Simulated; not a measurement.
Terminations of the (110) surface of bcc Nb, measured from the surface 'clean 1x1'. Atoms come from or go to: Ge: germanium, Li: bcc Li, Mn: fcc-type Mn, layered antiferromagnet, Nb: bcc Nb, O: ½ O2(g), Pb: fcc Pb, Sb: rhombohedral Sb, Sc: hcp Sc, Sn: beta tin, V: bcc V. ΔE is the energy of forming the row's surface from that one (negative: more stable at these reservoirs); the vacuum level's shift is aligned on the shared bottom. No zero-point or thermal terms. These are constructed structures in small cells; real faces may alloy, dewet or reconstruct in larger ones, and not all known structures of the face are among them. Slabs of about 12 Å with all that they carry, Fermi-Dirac smearing of 0.1 eV. Bottom of the slabs: a bare face, its two planes held. Relaxed from the named starts with such symmetry as they have, on meshes of like density; energies extrapolated to zero smearing; no spin-orbit coupling, no U. Spin-polarised runs, if any, are marked in brackets, and their order is one that fits the cell; the others ran without spin. A dash marks a value that is undefined for that row (no clear gap, or no work function of a gapped slab) or was not read reliably on its mesh.

The numbers are results of PBE (plane waves to 420 eV, PAW), not measurements.

```json
[
 {"surface": "a cell of two sites (a+b, b-a) layer of Sb, one a cell, on the site that continues the host's stacking", "atoms added per 1x1": "+0.5 Sb", "ΔE per 1x1 (eV)": "-0.74", "shift of the vacuum level (eV)": "0.40", "work function (eV)": "4.88"},
 {"surface": "a cell of two sites (a+b, b-a) surface alloy, Mn on one Nb site of the top plane [spin, 2.0 μB a cell]", "atoms added per 1x1": "+0.5 Mn, -0.5 Nb", "ΔE per 1x1 (eV)": "0.10", "shift of the vacuum level (eV)": "-0.35", "work function (eV)": "4.13"},
 {"surface": "a cell of two sites (a+b, b-a) layer of O, one a cell, on the site that continues the host's stacking", "atoms added per 1x1": "+0.5 O", "ΔE per 1x1 (eV)": "-2.16", "shift of the vacuum level (eV)": "0.28", "work function (eV)": "4.76"},
 {"surface": "a layer of Sn in place of the second plane", "atoms added per 1x1": "-1 Nb, +1 Sn", "ΔE per 1x1 (eV)": "___", "shift of the vacuum level (eV)": "0.53", "work function (eV)": "5.02"},
 {"surface": "a cell of two sites (a+b, b-a) layer of Pb, one a cell, on the site that continues the host's stacking", "atoms added per 1x1": "+0.5 Pb", "ΔE per 1x1 (eV)": "-0.41", "shift of the vacuum level (eV)": "-0.15", "work function (eV)": "4.33"},
 {"surface": "p(2x2) layer of Sn, one a cell, on the site that continues the host's stacking", "atoms added per 1x1": "+0.25 Sn", "ΔE per 1x1 (eV)": "-0.19", "shift of the vacuum level (eV)": "0.15", "work function (eV)": "4.64"},
 {"surface": "a cell of two sites (a+b, b-a), one Nb site of the top plane empty", "atoms added per 1x1": "-0.5 Nb", "ΔE per 1x1 (eV)": "0.50", "shift of the vacuum level (eV)": "-1.16", "work function (eV)": "3.33"},
 {"surface": "clean 1x1", "atoms added per 1x1": "none", "ΔE per 1x1 (eV)": "0.00", "shift of the vacuum level (eV)": "0.00", "work function (eV)": "4.49"},
 {"surface": "a layer of Ge in place of the second plane", "atoms added per 1x1": "+1 Ge, -1 Nb", "ΔE per 1x1 (eV)": "-0.21", "shift of the vacuum level (eV)": "0.32", "work function (eV)": "4.82"},
 {"surface": "a layer of Sc in place of the third plane", "atoms added per 1x1": "-1 Nb, +1 Sc", "ΔE per 1x1 (eV)": "0.40", "shift of the vacuum level (eV)": "-0.03", "work function (eV)": "4.47"},
 {"surface": "a cell of two sites (a+b, b-a) layer of Li, one a cell, on the site that continues the host's stacking", "atoms added per 1x1": "+0.5 Li", "ΔE per 1x1 (eV)": "___", "shift of the vacuum level (eV)": "-2.23", "work function (eV)": "2.26"},
 {"surface": "a pseudomorphic layer of V in the host's stacking [spin, 1.2 μB a cell]", "atoms added per 1x1": "+1 V", "ΔE per 1x1 (eV)": "0.33", "shift of the vacuum level (eV)": "-0.53", "work function (eV)": "3.97"}
]
```

Question: Complete the blanks.

Answer: 
- a layer of Sn in place of the second plane, ΔE per 1x1 (eV): 0.62
- a cell of two sites (a+b, b-a) layer of Li, one a cell, on the site that continues the host's stacking, ΔE per 1x1 (eV): -0.22
